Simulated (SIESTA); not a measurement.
A self-consistent single point of Ba₃Sr (Fm-3m, 4 atoms in the cell) with SIESTA.

Level of theory: GGA PBEsol with spin-orbit coupling, numerical atomic orbitals DZP, PseudoDojo PBEsol fully relativistic norm-conserving potentials (rewritten from UPF to PSML) run with SIESTA 5.4.2.

```xyz
4
Lattice="0.0000 5.0700 5.0700 5.0700 0.0000 5.0700 5.0700 5.0700 0.0000" Properties=species:S:1:pos:R:3 pbc="T T T"
Ba     2.5350     2.5350     2.5350
Ba     7.6049     7.6049     7.6049
Ba     5.0700     5.0700     5.0700
Sr     0.0000     0.0000     0.0000
```

Reference input (self-consistent single point, DFT, GGA PBEsol, numerical atomic orbitals DZP, PseudoDojo PBEsol standard norm-conserving potentials (rewritten from UPF to PSML)): XC.functional = GGA; XC.authors = PBEsol; potentials = PseudoDojo PBEsol standard; PAO.BasisSize = DZP; PAO.EnergyShift = 0.01 Ry; MeshCutoff = 350 Ry; kgrid.MonkhorstPack = 7 7 7; OccupationFunction = FD; ElectronicTemperature = 0.1 eV; MaxSCFIterations = 150; SCF.Mixer.Method = Pulay; SCF.Mixer.Weight = 0.1. This run's input differs from it in these lines:

```diff
@@ -1,2 +1,2 @@
-# files in the folder: Ba.psml Sr.psml (PseudoDojo PBEsol standard)
+# files in the folder: Ba.psml Sr.psml (PseudoDojo PBEsol fully relativistic)
 SystemName  Ba3Sr
@@ -36,2 +36,9 @@
 ElectronicTemperature        0.1 eV
+Spin                         spin-orbit
+%block DM.InitSpin
+  1 0.00 0.00 0.00
+  2 0.00 0.00 0.00
+  3 0.00 0.00 0.00
+  4 0.00 0.00 0.00
+%endblock DM.InitSpin
```

Output (repeated stretches shortened):

```
        iscf     Eharris(eV)        E_KS(eV)     FreeEng(eV)     dDmax    Ef(eV) dHmax(eV)
   scf:    1    -3202.183089    -3210.250461    -3210.385740  0.231440 -2.485846  2.223580
     spin moment: {S} , |S| = {    0.00000    0.00000   -0.00000 }     0.00000
   scf:    2    -3210.406377    -3210.321439    -3210.455826  0.014003 -2.494506  1.907080
     spin moment: {S} , |S| = {    0.00000    0.00000   -0.00000 }     0.00000
   scf:    3    -3210.781107    -3210.529137    -3210.658182  0.085235 -2.548748  0.410835
     spin moment: {S} , |S| = {    0.00000    0.00000    0.00000 }     0.00000
   [... lines left out ...]
     spin moment: {S} , |S| = {    0.00000   -0.00000   -0.00000 }     0.00000
   scf:    7    -3210.531653    -3210.531562    -3210.661482  0.000355 -2.559554  0.004626
     spin moment: {S} , |S| = {   -0.00000   -0.00000   -0.00000 }     0.00000
   scf:    8    -3210.531731    -3210.531586    -3210.661483  0.000253 -2.559783  0.000082
     spin moment: {S} , |S| = {   -0.00000   -0.00000    0.00000 }     0.00000
   scf:    9    -3210.531590    -3210.531586    -3210.661483  0.000003 -2.559785  0.000025
     spin moment: {S} , |S| = {   -0.00000   -0.00000    0.00000 }     0.00000
SCF Convergence by DM+H criterion
max |DM_out - DM_in|         :     0.0000033947
max |H_out - H_in|      (eV) :     0.0000253452
SCF cycle converged after 9 iterations

Using DM_out to compute the final energy and forces

siesta: E_KS(eV) =            -3210.5316

siesta: E_KS - E_eggbox =     -3210.5316

siesta: Atomic forces (eV/Ang):
     1   -0.000000   -0.000000   -0.000000
     2    0.000000    0.000000    0.000000
     3    0.000000    0.000000    0.000000
     4    0.000000    0.000000    0.000000
   Tot    0.000000    0.000000    0.000000
   Max    0.000000
   Res    0.000000    sqrt( Sum f_i^2 / 3N )
   Max    0.000000    constrained

Stress tensor Voigt[x,y,z,yz,xz,xy] (kbar):      -25.72      -25.72      -25.72       -0.00       -0.00       -0.00
(Free)E + p*V (eV/cell)    -3206.4781
   [... lines left out ...]
siesta: FreeEng =     -3210.661483
siesta: Cell volume =        260.642442 Ang**3
siesta:          25.71519196         25.71518314  kBar
   [... lines left out ...]
     1     0.047714    9.952286    0.000000   -0.000000   -0.000000    0.000000  Ba
     2     0.047714    9.952286    0.000000    0.000000    0.000000   -0.000000  Ba
     3    -0.018879   10.018879    0.000000   -0.000000   -0.000000   -0.000000  Ba
     4    -0.076550   10.076550    0.000000   -0.000000   -0.000000    0.000000  Sr
 Total     0.000000                0.000000   -0.000000   -0.000000    0.000000
```

The run converged in 9 iterations. Against the reference run the pressure goes from 2.68 to 2.57 GPa. The full log also holds: “initDM: WARNING: atom 1 has a closed-shell and cannot be polarized”. The full log also holds: “initDM: WARNING: atom 2 has a closed-shell and cannot be polarized”.

The starting cell comes from a database of computed structures (which also holds hypothetical and non-ambient phases and stackings), without a prior relaxation at this level. Its lattice was rescaled by a random factor within 2.5 % of one. The DZP basis here holds only s and p orbitals on Ba and Sr. The empty d states that take part in the bonding of these metals are missing, so the absolute pressure isn't reliable.

Cost on one core of a shared machine: roughly 40 s.
